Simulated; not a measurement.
Mg, point defects

Base system: a 16-atom supercell of Mg in the hcp (Mg type) structure (space group P6_3/mmc, No. 194; a = 3.1862 Å, c = 5.2235 Å) at its relaxed geometry.

One neutral defect a cell, atoms relaxed at fixed cell.

Computed with plane-wave PAW DFT at the PBE level (unnamed code 420 eV), spin-orbit coupling left out, earlier PAW set.

```json
[
 {"case": "perfect supercell", "largest displacement of a host atom from its site in the perfect cell": "–", "pressure": "0.0 GPa"},
 {"case": "Si on a Mg site, symmetric start", "largest displacement of a host atom from its site in the perfect cell": "0.07 Å", "pressure": "-1.3 GPa"},
 {"case": "Mg interstitial (started 1.92 Å from the nearest host atom), symmetric start", "largest displacement of a host atom from its site in the perfect cell": "0.86 Å", "pressure": "3.9 GPa"},
 {"case": "Al on a Mg site, symmetric start", "largest displacement of a host atom from its site in the perfect cell": "0.04 Å", "pressure": "-0.8 GPa"},
 {"case": "Mg vacancy, symmetric start", "largest displacement of a host atom from its site in the perfect cell": "0.02 Å", "pressure": "-0.6 GPa"},
 {"case": "Sc on a Mg site", "largest displacement of a host atom from its site in the perfect cell": "0.03 Å", "pressure": "0.2 GPa"}
]
```

The cell is small, so the values are those of an ordered compound at a high defect concentration; dilute-limit values will differ. Defects with a symmetric start kept the site's symmetry and may sit on a saddle; the others started slightly shaken. The final runs are not spin-polarised.
